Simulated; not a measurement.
Cell and atoms of molten Si$_{24}$O$_{48}$La: The frame is taken from the liquid, at a set temperature of 3500 K (mean kinetic temperature of the stretch 3340 K), run with the CHGNet potential and a short-range wall. O atoms were pushed apart under 1.9 Å during the dynamics, to hinder bonds among them. The volume is set by the preparation, not predicted. It is a model cell: composition and starting density were chosen by hand, and all elements were melted together. Formal charges leave 3 electrons over. Levels lie close to the Fermi energy in this frame, and no moments were tried. The stretch lasted under a few ps.

```
LaO48Si24
1.0
   10.35252     0.00000     0.00000
    0.00000    10.35252     0.00000
    0.00000     0.00000    10.35252
Si O La
24 48 1
Direct
  0.73267   0.46716   0.89389
  0.80678   0.06602   0.16522
  0.69404   0.08197   0.39682
  0.29500   0.49257   0.90579
  0.38426   0.87217   0.57474
  0.51777   0.32043   0.79975
  0.41042   0.96780   0.31969
  0.94725   0.68269   0.05931
  0.16176   0.97654   0.26270
  0.51543   0.94634   0.03275
  0.71174   0.29690   0.57766
  0.44306   0.06770   0.74244
  0.90326   0.35281   0.73253
  0.00220   0.22544   0.22926
  0.64567   0.91738   0.65932
  0.02225   0.92051   0.03613
  0.02207   0.39419   0.47686
  0.94703   0.82386   0.79865
  0.50723   0.63158   0.50152
  0.00409   0.39327   0.00143
  0.72634   0.53470   0.17319
  0.17588   0.67676   0.69651
  0.52974   0.63205   0.02989
  0.76977   0.53451   0.39121
  0.03384   0.32686   0.34771
  0.35793   0.57870   0.44668
  0.14641   0.41594   0.95002
  0.07855   0.10527   0.27168
  0.53113   0.77229   0.02485
  0.17509   0.95863   0.10650
  0.92074   0.00132   0.06944
  0.82871   0.63421   0.13390
  0.53683   0.80037   0.63094
  0.80921   0.21531   0.67009
  0.40853   0.20556   0.81901
  0.81619   0.00305   0.29990
  0.27943   0.05024   0.35380
  0.58330   0.03218   0.72101
  0.73211   0.43004   0.27857
  0.44725   0.95474   0.88955
  0.79626   0.45733   0.74614
  0.00979   0.55174   0.01181
  0.99386   0.30069   0.86347
  0.53586   0.05810   0.35895
  0.57545   0.24558   0.65665
  0.81178   0.86661   0.72007
  0.67290   0.65298   0.39511
  0.67578   0.44277   0.53130
  0.42097   0.86498   0.43277
  0.15207   0.48431   0.47749
  0.62891   0.33764   0.90073
  0.89993   0.76321   0.93240
  0.69312   0.97508   0.50940
  0.08620   0.85464   0.33895
  0.05296   0.92429   0.87721
  0.84686   0.21245   0.15502
  0.25297   0.80345   0.65721
  0.41815   0.42007   0.85980
  0.69786   0.23549   0.42598
  0.08448   0.31146   0.13746
  0.83422   0.41577   0.01258
  0.38647   0.55489   0.02388
  0.64690   0.01620   0.07269
  0.94204   0.52496   0.43233
  0.35594   0.02536   0.62700
  0.26606   0.61711   0.81769
  0.58218   0.56616   0.15849
  0.63207   0.58703   0.91056
  0.97850   0.32601   0.60176
  0.02269   0.69992   0.74549
  0.40067   0.94996   0.15789
  0.02790   0.79411   0.11963
  0.11615   0.66208   0.33374
```

Computed with PBE, scalar-relativistic without spin-orbit coupling (plane waves to 420 eV, PAW). Sampling: the zone centre alone; Fermi-Dirac width 0.1 eV; no spin polarisation, though the count of electrons is odd. One k-point is coarse where levels lie close to the Fermi energy, as here: forces can move by some tenths of an eV/Å on a denser mesh.

Problem. What static pressure (without the ions' kinetic part) does the frame have on this sampling and cutoff?

Solution. 7.14 GPa

Problem. Give the DFT forces beside those of the CHGNet potential, and the mean absolute difference of the components.

Solution. 
```json
[
 {"atom": "Si1", "Fx": "-2.01", "Fy": "-2.64", "Fz": "0.83", "Fx CHGNet": "-2.08", "Fy CHGNet": "-2.59", "Fz CHGNet": "1.04"},
 {"atom": "Si2", "Fx": "-2.08", "Fy": "-2.16", "Fz": "-6.51", "Fx CHGNet": "-2.06", "Fy CHGNet": "-2.26", "Fz CHGNet": "-6.00"},
 {"atom": "Si3", "Fx": "-2.54", "Fy": "-2.70", "Fz": "0.86", "Fx CHGNet": "-2.43", "Fy CHGNet": "-2.24", "Fz CHGNet": "0.27"},
 {"atom": "Si4", "Fx": "-3.87", "Fy": "-0.21", "Fz": "3.33", "Fx CHGNet": "-3.51", "Fy CHGNet": "-0.26", "Fz CHGNet": "3.55"},
 {"atom": "Si5", "Fx": "-2.15", "Fy": "-0.90", "Fz": "6.71", "Fx CHGNet": "-2.43", "Fy CHGNet": "0.02", "Fz CHGNet": "5.94"},
 {"atom": "Si6", "Fx": "-2.17", "Fy": "-3.38", "Fz": "-2.50", "Fx CHGNet": "-1.79", "Fy CHGNet": "-3.42", "Fz CHGNet": "-2.57"},
 {"atom": "Si7", "Fx": "2.16", "Fy": "4.75", "Fz": "-3.01", "Fx CHGNet": "1.70", "Fy CHGNet": "4.71", "Fz CHGNet": "-3.08"},
 {"atom": "Si8", "Fx": "0.47", "Fy": "-1.21", "Fz": "-5.56", "Fx CHGNet": "0.82", "Fy CHGNet": "-1.43", "Fz CHGNet": "-5.13"},
 {"atom": "Si9", "Fx": "-0.25", "Fy": "1.13", "Fz": "0.65", "Fx CHGNet": "0.23", "Fy CHGNet": "0.80", "Fz CHGNet": "0.88"},
 {"atom": "Si10", "Fx": "-2.46", "Fy": "-3.14", "Fz": "-0.24", "Fx CHGNet": "-2.13", "Fy CHGNet": "-3.05", "Fz CHGNet": "-0.06"},
 {"atom": "Si11", "Fx": "-3.87", "Fy": "-1.94", "Fz": "-0.69", "Fx CHGNet": "-3.57", "Fy CHGNet": "-2.53", "Fz CHGNet": "-0.63"},
 {"atom": "Si12", "Fx": "-3.10", "Fy": "2.45", "Fz": "7.33", "Fx CHGNet": "-2.98", "Fy CHGNet": "2.51", "Fz CHGNet": "7.75"},
 {"atom": "Si13", "Fx": "2.62", "Fy": "-7.89", "Fz": "2.12", "Fx CHGNet": "2.57", "Fy CHGNet": "-7.36", "Fz CHGNet": "2.25"},
 {"atom": "Si14", "Fx": "-0.77", "Fy": "2.34", "Fz": "0.72", "Fx CHGNet": "-0.87", "Fy CHGNet": "2.44", "Fz CHGNet": "0.54"},
 {"atom": "Si15", "Fx": "7.17", "Fy": "-3.57", "Fz": "-4.27", "Fx CHGNet": "7.78", "Fy CHGNet": "-3.18", "Fz CHGNet": "-4.71"},
 {"atom": "Si16", "Fx": "13.72", "Fy": "-4.00", "Fz": "-5.74", "Fx CHGNet": "13.07", "Fy CHGNet": "-3.95", "Fz CHGNet": "-5.10"},
 {"atom": "Si17", "Fx": "4.29", "Fy": "4.69", "Fz": "0.17", "Fx CHGNet": "4.00", "Fy CHGNet": "4.38", "Fz CHGNet": "-0.28"},
 {"atom": "Si18", "Fx": "-1.52", "Fy": "1.99", "Fz": "0.19", "Fx CHGNet": "-1.53", "Fy CHGNet": "2.13", "Fz CHGNet": "0.38"},
 {"atom": "Si19", "Fx": "-2.76", "Fy": "-3.28", "Fz": "-1.71", "Fx CHGNet": "-2.12", "Fy CHGNet": "-2.68", "Fz CHGNet": "-1.94"},
 {"atom": "Si20", "Fx": "2.28", "Fy": "-1.64", "Fz": "0.31", "Fx CHGNet": "1.25", "Fy CHGNet": "-1.56", "Fz CHGNet": "0.85"},
 {"atom": "Si21", "Fx": "-0.25", "Fy": "-1.01", "Fz": "-2.26", "Fx CHGNet": "0.11", "Fy CHGNet": "-1.91", "Fz CHGNet": "-2.82"},
 {"atom": "Si22", "Fx": "-0.24", "Fy": "-2.70", "Fz": "0.58", "Fx CHGNet": "-0.53", "Fy CHGNet": "-2.63", "Fz CHGNet": "1.42"},
 {"atom": "Si23", "Fx": "-3.61", "Fy": "-6.41", "Fz": "-2.36", "Fx CHGNet": "-3.53", "Fy CHGNet": "-6.40", "Fz CHGNet": "-2.01"},
 {"atom": "Si24", "Fx": "0.42", "Fy": "-1.98", "Fz": "6.83", "Fx CHGNet": "0.87", "Fy CHGNet": "-2.88", "Fz CHGNet": "5.76"},
 {"atom": "O25", "Fx": "-2.08", "Fy": "-3.71", "Fz": "-1.96", "Fx CHGNet": "-2.30", "Fy CHGNet": "-4.01", "Fz CHGNet": "-1.88"},
 {"atom": "O26", "Fx": "3.70", "Fy": "2.77", "Fz": "0.46", "Fx CHGNet": "4.61", "Fy CHGNet": "2.53", "Fz CHGNet": "0.99"},
 {"atom": "O27", "Fx": "10.39", "Fy": "1.76", "Fz": "-3.14", "Fx CHGNet": "10.44", "Fy CHGNet": "1.93", "Fz CHGNet": "-3.30"},
 {"atom": "O28", "Fx": "-2.05", "Fy": "-0.94", "Fz": "0.77", "Fx CHGNet": "-2.36", "Fy CHGNet": "-1.12", "Fz CHGNet": "0.63"},
 {"atom": "O29", "Fx": "0.33", "Fy": "9.04", "Fz": "0.61", "Fx CHGNet": "0.19", "Fy CHGNet": "8.91", "Fz CHGNet": "0.61"},
 {"atom": "O30", "Fx": "-1.84", "Fy": "0.13", "Fz": "-0.57", "Fx CHGNet": "-1.70", "Fy CHGNet": "0.15", "Fz CHGNet": "-0.78"},
 {"atom": "O31", "Fx": "-11.77", "Fy": "8.24", "Fz": "4.02", "Fx CHGNet": "-11.36", "Fy CHGNet": "7.98", "Fz CHGNet": "3.79"},
 {"atom": "O32", "Fx": "-1.70", "Fy": "1.69", "Fz": "2.55", "Fx CHGNet": "-2.24", "Fy CHGNet": "1.97", "Fz CHGNet": "3.05"},
 {"atom": "O33", "Fx": "-1.18", "Fy": "2.09", "Fz": "0.77", "Fx CHGNet": "-1.61", "Fy CHGNet": "1.33", "Fz CHGNet": "0.33"},
 {"atom": "O34", "Fx": "0.41", "Fy": "2.03", "Fz": "1.29", "Fx CHGNet": "0.48", "Fy CHGNet": "2.17", "Fz CHGNet": "1.17"},
 {"atom": "O35", "Fx": "0.37", "Fy": "-3.09", "Fz": "-1.11", "Fx CHGNet": "0.28", "Fy CHGNet": "-3.65", "Fz CHGNet": "-1.39"},
 {"atom": "O36", "Fx": "-2.41", "Fy": "0.68", "Fz": "3.21", "Fx CHGNet": "-2.45", "Fy CHGNet": "0.73", "Fz CHGNet": "3.30"},
 {"atom": "O37", "Fx": "-0.12", "Fy": "-2.51", "Fz": "-1.19", "Fx CHGNet": "0.09", "Fy CHGNet": "-2.53", "Fz CHGNet": "-0.98"},
 {"atom": "O38", "Fx": "3.56", "Fy": "1.59", "Fz": "1.42", "Fx CHGNet": "2.98", "Fy CHGNet": "1.28", "Fz CHGNet": "1.67"},
 {"atom": "O39", "Fx": "1.60", "Fy": "-2.12", "Fz": "1.08", "Fx CHGNet": "1.69", "Fy CHGNet": "-1.66", "Fz CHGNet": "1.39"},
 {"atom": "O40", "Fx": "-0.28", "Fy": "1.77", "Fz": "-0.16", "Fx CHGNet": "-0.31", "Fy CHGNet": "1.81", "Fz CHGNet": "-0.59"},
 {"atom": "O41", "Fx": "-0.87", "Fy": "3.21", "Fz": "1.94", "Fx CHGNet": "-0.90", "Fy CHGNet": "3.07", "Fz CHGNet": "2.02"},
 {"atom": "O42", "Fx": "-0.05", "Fy": "3.31", "Fz": "1.72", "Fx CHGNet": "0.48", "Fy CHGNet": "2.75", "Fz CHGNet": "1.20"},
 {"atom": "O43", "Fx": "-4.06", "Fy": "0.90", "Fz": "-2.50", "Fx CHGNet": "-3.96", "Fy CHGNet": "0.78", "Fz CHGNet": "-2.63"},
 {"atom": "O44", "Fx": "1.11", "Fy": "0.51", "Fz": "-1.60", "Fx CHGNet": "0.93", "Fy CHGNet": "0.48", "Fz CHGNet": "-1.95"},
 {"atom": "O45", "Fx": "-0.90", "Fy": "3.95", "Fz": "0.90", "Fx CHGNet": "-1.21", "Fy CHGNet": "4.53", "Fz CHGNet": "1.01"},
 {"atom": "O46", "Fx": "-1.42", "Fy": "0.51", "Fz": "-0.32", "Fx CHGNet": "-1.32", "Fy CHGNet": "0.47", "Fz CHGNet": "-0.25"},
 {"atom": "O47", "Fx": "0.20", "Fy": "0.74", "Fz": "-0.36", "Fx CHGNet": "-1.03", "Fy CHGNet": "1.29", "Fz CHGNet": "0.28"},
 {"atom": "O48", "Fx": "2.70", "Fy": "1.63", "Fz": "-1.41", "Fx CHGNet": "2.41", "Fy CHGNet": "2.10", "Fz CHGNet": "-1.33"},
 {"atom": "O49", "Fx": "-0.20", "Fy": "-2.61", "Fz": "-2.77", "Fx CHGNet": "0.15", "Fy CHGNet": "-3.13", "Fz CHGNet": "-2.14"},
 {"atom": "O50", "Fx": "-0.21", "Fy": "-0.24", "Fz": "0.92", "Fx CHGNet": "0.33", "Fy CHGNet": "0.07", "Fz CHGNet": "1.57"},
 {"atom": "O51", "Fx": "3.56", "Fy": "1.05", "Fz": "0.70", "Fx CHGNet": "4.00", "Fy CHGNet": "0.75", "Fz CHGNet": "0.89"},
 {"atom": "O52", "Fx": "-2.60", "Fy": "-1.20", "Fz": "2.02", "Fx CHGNet": "-2.79", "Fy CHGNet": "-1.01", "Fz CHGNet": "1.91"},
 {"atom": "O53", "Fx": "0.50", "Fy": "-1.24", "Fz": "2.90", "Fx CHGNet": "0.61", "Fy CHGNet": "-1.71", "Fz CHGNet": "3.57"},
 {"atom": "O54", "Fx": "1.46", "Fy": "3.26", "Fz": "0.53", "Fx CHGNet": "1.22", "Fy CHGNet": "3.12", "Fz CHGNet": "0.70"},
 {"atom": "O55", "Fx": "-0.69", "Fy": "-0.20", "Fz": "-0.77", "Fx CHGNet": "-0.76", "Fy CHGNet": "-0.14", "Fz CHGNet": "-1.00"},
 {"atom": "O56", "Fx": "1.45", "Fy": "1.14", "Fz": "1.84", "Fx CHGNet": "1.94", "Fy CHGNet": "1.40", "Fz CHGNet": "2.09"},
 {"atom": "O57", "Fx": "2.91", "Fy": "2.71", "Fz": "-2.51", "Fx CHGNet": "2.75", "Fy CHGNet": "2.35", "Fz CHGNet": "-2.20"},
 {"atom": "O58", "Fx": "0.48", "Fy": "0.01", "Fz": "-3.19", "Fx CHGNet": "0.04", "Fy CHGNet": "0.06", "Fz CHGNet": "-3.64"},
 {"atom": "O59", "Fx": "1.50", "Fy": "-1.60", "Fz": "0.32", "Fx CHGNet": "1.52", "Fy CHGNet": "-1.62", "Fz CHGNet": "0.35"},
 {"atom": "O60", "Fx": "-2.11", "Fy": "1.93", "Fz": "-4.96", "Fx CHGNet": "-1.83", "Fy CHGNet": "1.83", "Fz CHGNet": "-5.22"},
 {"atom": "O61", "Fx": "-2.71", "Fy": "0.79", "Fz": "-0.20", "Fx CHGNet": "-2.54", "Fy CHGNet": "0.98", "Fz CHGNet": "-0.27"},
 {"atom": "O62", "Fx": "-0.07", "Fy": "1.89", "Fz": "1.21", "Fx CHGNet": "-0.08", "Fy CHGNet": "2.07", "Fz CHGNet": "1.37"},
 {"atom": "O63", "Fx": "3.01", "Fy": "1.21", "Fz": "1.50", "Fx CHGNet": "2.69", "Fy CHGNet": "1.08", "Fz CHGNet": "1.34"},
 {"atom": "O64", "Fx": "-6.17", "Fy": "2.33", "Fz": "-1.00", "Fx CHGNet": "-6.96", "Fy CHGNet": "2.49", "Fz CHGNet": "-0.88"},
 {"atom": "O65", "Fx": "-0.64", "Fy": "-2.08", "Fz": "-1.85", "Fx CHGNet": "-0.64", "Fy CHGNet": "-2.33", "Fz CHGNet": "-2.07"},
 {"atom": "O66", "Fx": "-1.36", "Fy": "0.88", "Fz": "-1.69", "Fx CHGNet": "-1.56", "Fy CHGNet": "0.98", "Fz CHGNet": "-1.96"},
 {"atom": "O67", "Fx": "-0.98", "Fy": "-0.16", "Fz": "0.43", "Fx CHGNet": "-0.97", "Fy CHGNet": "0.25", "Fz CHGNet": "0.57"},
 {"atom": "O68", "Fx": "1.51", "Fy": "-0.41", "Fz": "0.13", "Fx CHGNet": "1.51", "Fy CHGNet": "-0.26", "Fz CHGNet": "0.03"},
 {"atom": "O69", "Fx": "1.61", "Fy": "0.71", "Fz": "0.59", "Fx CHGNet": "1.77", "Fy CHGNet": "0.70", "Fz CHGNet": "0.54"},
 {"atom": "O70", "Fx": "1.54", "Fy": "-0.33", "Fz": "-1.82", "Fx CHGNet": "2.23", "Fy CHGNet": "-0.67", "Fz CHGNet": "-2.22"},
 {"atom": "O71", "Fx": "2.54", "Fy": "-0.54", "Fz": "0.99", "Fx CHGNet": "2.70", "Fy CHGNet": "-0.48", "Fz CHGNet": "0.82"},
 {"atom": "O72", "Fx": "0.57", "Fy": "-3.68", "Fz": "2.96", "Fx CHGNet": "0.44", "Fy CHGNet": "-3.27", "Fz CHGNet": "2.83"},
 {"atom": "La73", "Fx": "2.03", "Fy": "-4.41", "Fz": "1.54", "Fx CHGNet": "1.55", "Fy CHGNet": "-3.50", "Fz CHGNet": "0.39"}
]
```
(forces in eV/Å)
Mean absolute difference 0.289 eV/Å against an r.m.s. DFT component of 2.95 eV/Å.
